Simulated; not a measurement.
Functionals compared on the (111)A surface of zinc-blende GaAs, Ga-terminated, OH on every top atom (bottom of the slab: 3 H on 4 bottom sites), in the program (plane waves, PAW). The structure was relaxed with PBE; the other rows are single points on it. Cutoff 420 eV (500 eV for r2SCAN).

Set-up: 43 atoms, 14.8 Å thick at the start with caps and adatoms; mesh 3x3x1; 0.025 eV smearing; dipole correction on; 8 atoms held, the rest relaxed; no symmetry held; spin-polarised, no spin-orbit, no U. The slab shows no gap over 0.04 eV on its mesh. The starting moment vanished. It is one candidate, not shown to be the stable structure of the face. These notes are the PBE run's. r2SCAN: The program's check for a lower electronic state was not made.

```csv
functional,work function of the top face (eV),rough cost of the single point
PBE,6.29,–
r2SCAN,…,around 50 core-minutes (rough)
```

Task: Fill in the missing entries.

Result: 
- r2SCAN, work function of the top face (eV): 6.61

The program is a quantum-chemistry and plane-wave code.
